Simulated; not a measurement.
Where the default PAW files enter, the runs use the earlier of the program's two default sets.

By LDA and PBEsol, the system below comes out a metal.

Input:

```
CELL_PARAMETERS angstrom
      3.32130     0.00000     0.00000
      0.00000     5.14154     0.00000
      0.00000     0.00000     5.56978
ATOMIC_POSITIONS crystal
  Si 0.25000 0.82109 0.58232
  Si 0.75000 0.17891 0.41768
  Si 0.75000 0.67891 0.08232
  Si 0.25000 0.32109 0.91768
  Ni 0.75000 0.50795 0.68852
  Ni 0.25000 0.49205 0.31148
  Ni 0.25000 0.99205 0.18852
  Ni 0.75000 0.00795 0.81148
```

Space group of this cell: Pnma. The cell is taken as given; by PBEsol its mean pressure is -1.0 GPa.

The current runs along the normal of the first two printed vectors. All runs by the program, plane waves and PAW, without spin-orbit coupling; the base is PBEsol.

| run | mean pressure (GPa) | G/A, both spins (10¹⁵ S/m²) |
|---|---|---|
| base | -1.0 | 0.52 |
| all lengths scaled by 0.98 | 12.1 | 0.55 |
| all lengths scaled by 1.02 | -10.8 | [?] |
| lda in place of pbesol | -5.9 | 0.52 |
| lengths across the current scaled by 0.98, ions clamped | 7.5 | 0.55 |
| lengths across the current scaled by 1.02, ions clamped | -7.9 | 0.51 |
| lengths along the current scaled by 0.97, ions clamped | 5.2 | [?] |
| lengths along the current scaled by 1.03, ions clamped | -6.1 | [?] |

Q: What belongs in the gaps?

A: 
- all lengths scaled by 1.02, G/A, both spins (10¹⁵ S/m²): 0.50
- lengths along the current scaled by 0.97, ions clamped, G/A, both spins (10¹⁵ S/m²): 0.53
- lengths along the current scaled by 1.03, ions clamped, G/A, both spins (10¹⁵ S/m²): 0.53
